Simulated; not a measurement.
# Effect of strain tensor (xx, yy, zz, yz, xz, xy) = (+1.30, −2.48, −0.73, −0.43, +0.54, +1.20) % on FeSi

Start from FeSi (space group P2_13, No. 198; a = 4.448 Å; non-magnetic). Axes: x, y, z lie along the cube axes.

Modification: strain tensor (xx, yy, zz, yz, xz, xy) = (+1.30, −2.48, −0.73, −0.43, +0.54, +1.20) %, atoms relaxed at fixed cell.

The values are results of PBE (PAW, spin-orbit coupling left out), not measurements. k-mesh 11×11×11 (Γ-centred); smearing 0.05 eV (Fermi–Dirac).

```json
[
 {"quantity": "volume per atom", "base": "11.00 Å³", "changed": "10.79 Å³", "shift": "-0.21 Å³"},
 {"quantity": "shortest interatomic distance", "base": "2.275 Å", "changed": "2.241 Å", "shift": "-0.034 Å"},
 {"quantity": "energy relative to the base (free energy F)", "base": "0 meV/atom", "changed": "+13 meV/atom", "shift": "+13 meV/atom"},
 {"quantity": "pressure (mean of the normal stresses, compression positive)", "base": "0.00 GPa", "changed": "4.90 GPa", "shift": "+4.90 GPa"},
 {"quantity": "band gap (uncertain: the edges found look like a band crossing or inverted bands; both cells)", "base": "0.16 eV", "changed": "0.07 eV", "shift": "-0.09 eV"},
 {"quantity": "largest internal atomic displacement", "base": "–", "changed": "0.014 Å", "shift": "–"},
 {"quantity": "stress (xx, yy, zz, yz, xz, xy; compression positive)", "base": "–", "changed": "(0.04, 9.78, 4.87, 1.44, -1.66, -3.90) GPa", "shift": "–"}
]
```

Final structure:

```yaml
crystal:
  lattice:
    - [4.50583, 0.05338, 0.02380]
    - [0.05338, 4.33770, -0.01890]
    - [0.02380, -0.01890, 4.41554]
  atoms:
    - { symbol: Fe, position: [0.13579, 0.13868, 0.13510] }
    - { symbol: Fe, position: [0.63775, 0.36100, 0.86295] }
    - { symbol: Fe, position: [0.86315, 0.63798, 0.36359] }
    - { symbol: Fe, position: [0.36447, 0.86116, 0.63561] }
    - { symbol: Si, position: [0.84018, 0.84176, 0.84277] }
    - { symbol: Si, position: [0.33931, 0.65732, 0.15901] }
    - { symbol: Si, position: [0.16056, 0.34362, 0.65913] }
    - { symbol: Si, position: [0.65879, 0.15848, 0.34183] }
```

No phonon test of stability was made. Seeded moments were not kept for the base. All final runs are without spin polarisation. A zero or small gap of FeSi can be the functional's error rather than a property of the material.
